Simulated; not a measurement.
Take Sb in the diamond structure (space group Fd-3m, No. 227; a = 6.988 Å; a hypothetical phase, not in the database extracts checked; relaxed with 0.1 eV smearing) as the base. Axes: x, y, z lie along the cube axes.

Level of theory: Kohn–Sham DFT with the PBE functional, run with PAW and 420 eV plane waves, scalar-relativistic without spin-orbit coupling.

A first run, uniaxial strain ε_zz = +1.14 %, gives secant values C11 ≈ 28 GPa and C12 ≈ 32 GPa from its stress. A second run applies isotropic strain −1.40 %.

Question: What does linear elasticity predict for the bulk modulus −ΔP/(ΔV/V₀) in the second run, and what does the run give?

Answer: Linear elasticity: (C11 + 2 C12)/3 = 31 GPa. The run gives 35 GPa; any difference comes from nonlinear terms at these strains and numerical noise.

C11 below C12 breaks the Born criterion for a cubic crystal: at these settings the diamond structure is unstable to tetragonal shear and is held here only by its symmetry. No phonon test was made.
